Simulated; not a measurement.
The parent structure is ZnF$_{2}$ in the rutile structure (space group P4_2/mnm, No. 136; a = 4.7173 Å, c = 3.1285 Å). Axes: x, y, z lie along a, b, c of the conventional cell.

The values are results of DFT with PBEsol, PAW potentials and a 420 eV plane-wave cutoff, scalar-relativistic without spin-orbit coupling, not measurements.

Perturbation: the cell is compressed by 0.60 % along x with no lateral relaxation; the atoms relax in the strained cell.

### Question
Predict the stress tensor and what it implies for the stiffness.

### Answer
Stress of the strained cell less that of the base (GPa, compression positive):
```
   0.77    0.00    0.00
   0.00    0.58    0.00
   0.00    0.00    0.57
```

Then −Δσ_ii/ε with ε = -0.0060 gives relaxed-ion elastic constants: C11 ≈ 128 GPa, C12 ≈ 97 GPa and C13 ≈ 94 GPa.

Stability against distortions was not tested.
